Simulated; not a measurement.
H on the 1x1 (0001) surface of Ti3Al (cut with top plane Al + 3 Ti), one in a 1x1 cell, started at the site 'hollow Al-Ti-Ti'

Host crystal: Ti3Al, a metal or without a clear band gap (PBE).

Calculation: PBE (plane waves to 420 eV, PAW).

Set-up: 17 atoms, 7.1 Å thick at the start under the adsorbate (thin: gaps and levels are the slab's own); mesh 6x6x1; 0.1 eV smearing; dipole correction on; 8 atoms held, the rest relaxed; symmetry of the start imposed; no spin, no spin-orbit, no U, no dispersion correction. At the end it is bonded to 2 Ti. In PBE this state lies 0.42 eV over the lowest of the starts that converged ('top Ti').

```yaml
adsorption energy against ½ H2(g): -786 meV
work_function_of_the_top_face: 4.32 eV
change_of_the_work_function: 0.023 eV
change_of_the_step_from_the_bottom_to_the_top_vacuum_level_against_the_clean_slab: 0.025 eV
energy_released_by_relaxation: 0.031 eV
height of the binding atom over the mean of the host atoms within 0.3 Å of the top one: 2.043 bohr
nearest_host_atoms_of_the_binding_atom: Ti at 1.92 Å, Ti at 1.92 Å, Al at 2.00 Å
largest_move_of_a_host_atom: 0.05 Å
caution: the clean host was not checked against rearrangement in a larger or rattled cell
cost: roughly 3 core-minutes
```

A negative adsorption energy means that the adsorbate is more stable on the surface than in its reference.
